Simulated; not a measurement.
```xyz
50
Lattice="4.0246 0.0000 0.0000 0.0000 4.0246 0.0000 0.0000 0.0000 41.7920" Properties=species:S:1:pos:R:3 pbc="T T T"
Ba     0.0000     0.0000     0.0687
O      2.0123     2.0123    -0.0016
Hf     2.0123     2.0123     2.2174
O      2.0123     0.0000     2.1578
O      0.0000     2.0123     2.1578
Ba     0.0000     0.0000     4.3739
O      2.0123     2.0123     4.3305
Hf     2.0123     2.0123     6.5283
O      2.0123     0.0000     6.4651
O      0.0000     2.0123     6.4651
Ba     0.0000     0.0000     8.7071
O      2.0123     2.0123     8.6513
Hf     2.0123     2.0123    10.7966
O      2.0123     0.0000    10.7509
O      0.0000     2.0123    10.7509
K      0.0000     0.0000    12.8519
O      2.0123     2.0123    13.0374
Nb     2.0123     2.0123    14.8999
O      2.0123     0.0000    15.0594
O      0.0000     2.0123    15.0594
K      0.0000     0.0000    17.0313
O      2.0123     2.0123    17.1620
Nb     2.0123     2.0123    19.0236
O      2.0123     0.0000    19.1852
O      0.0000     2.0123    19.1852
K      0.0000     0.0000    21.1587
O      2.0123     2.0123    21.2871
Nb     2.0123     2.0123    23.1487
O      2.0123     0.0000    23.3104
O      0.0000     2.0123    23.3104
K      0.0000     0.0000    25.2840
O      2.0123     2.0123    25.4122
Nb     2.0123     2.0123    27.2737
O      2.0123     0.0000    27.4354
O      0.0000     2.0123    27.4354
K      0.0000     0.0000    29.4088
O      2.0123     2.0123    29.5373
Nb     2.0123     2.0123    31.3990
O      2.0123     0.0000    31.5604
O      0.0000     2.0123    31.5604
K      0.0000     0.0000    33.5304
O      2.0123     2.0123    33.6625
Nb     2.0123     2.0123    35.5259
O      2.0123     0.0000    35.6842
O      0.0000     2.0123    35.6842
K      0.0000     0.0000    37.6209
O      2.0123     2.0123    37.7864
Nb     2.0123     2.0123    39.6712
O      2.0123     0.0000    39.8097
O      0.0000     2.0123    39.8097
```

Level of theory: PBE (plane waves to 420 eV, PAW). Scalar-relativistic, without spin–orbit coupling; the runs are not spin-polarised. Its k-point mesh 9×9×1, Fermi–Dirac width 0.05 eV.

Question: This cell holds two materials in layers. Name them, and give the strain of the hafnium compound's bulk, against its own free cubic lattice, when it is held on this in-plane lattice: in plane and along the normal.

Answer: A (001) superlattice of 3 unit cells of BaHfO3 and 7 of KNbO3 (both in the cubic perovskite type), in-plane lattice that of KTaO3; the cell holds Ba3O30Hf3K7Nb7 (KNbO3 held in this type, which need not be the stable form; untilted, as the cell's symmetry holds it, where a distortion can lie lower; ending in P4mm with a mean c/a of 1.04, so no longer cubic).
```
Item                                                                                       Value
-------------------------------------------------------------------------  ---------------------
strain of bulk BaHfO3 held on this lattice, in plane and along the normal  -4.32 %, then +2.53 %
```
